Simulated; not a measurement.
## Thickness series in CoSi2

The parent structure is CoSi2 (space group Fm-3m, No. 225; non-magnetic).

```
CoSi2
1.0
    0.00000     2.68017     2.68017
    2.68017     0.00000     2.68017
    2.68017     2.68017     0.00000
Co Si
1 2
Direct
  0.00000   0.00000   0.00000
  0.25000   0.25000   0.25000
  0.75000   0.75000   0.75000
```

Cartesian axes are those of the cell as printed.

Free-standing slabs (3 atom(s) a layer) normal to [111] with 15 Å of vacuum; in-plane cell held at bulk.

Computed with PBE, no spin-orbit coupling, earlier PAW set.

Notes on the quantities. excess energy per area of both faces: slab less bulk energy over the cell's area: twice a surface energy; uncertain by up to 0.2 J/m².

| case | excess energy per area of both faces | shortest interatomic distance | change of the spacing d23 from its bulk value of 0.774 Å | change of the spacing d12 from its bulk value of 0.774 Å | thickness between the outermost nuclei |
|---|---|---|---|---|---|
| base | – | 232.1 pm | – | – | – |
| 1 layer | – | 226.9 pm | – | -22.4 % | 1.20 Å |
| 2 layers | 2.8 J/m² | 228.9 pm | +2.6 % | -13.3 % | 4.45 Å |
| 3 layers | ___ | ___ | ___ | ___ | 7.63 Å |
| 4 layers | 2.9 J/m² | 228.8 pm | -1.3 % | -13.9 % | 10.57 Å |
| 5 layers | 2.9 J/m² | 228.7 pm | +1.3 % | -14.2 % | 13.71 Å |
| 6 layers | 2.9 J/m² | 228.9 pm | +1.7 % | -13.2 % | 16.84 Å |

Task: Fill in the withheld entries from the trend.

Result: 
- 3 layers, excess energy per area of both faces: 3.0 J/m²
- 3 layers, shortest interatomic distance: 229.0 pm
- 3 layers, change of the spacing d23 from its bulk value of 0.774 Å: +5.8 %
- 3 layers, change of the spacing d12 from its bulk value of 0.774 Å: -12.8 %

Slab and bulk use different k-meshes, which limits the precision of the excess energy. Whether these cells are dynamically stable was not tested. Starting moments died away, wholly or in part, for the base; another magnetic solution may exist. All final runs are without spin polarisation. An odd electron count without spin: CoSi2.
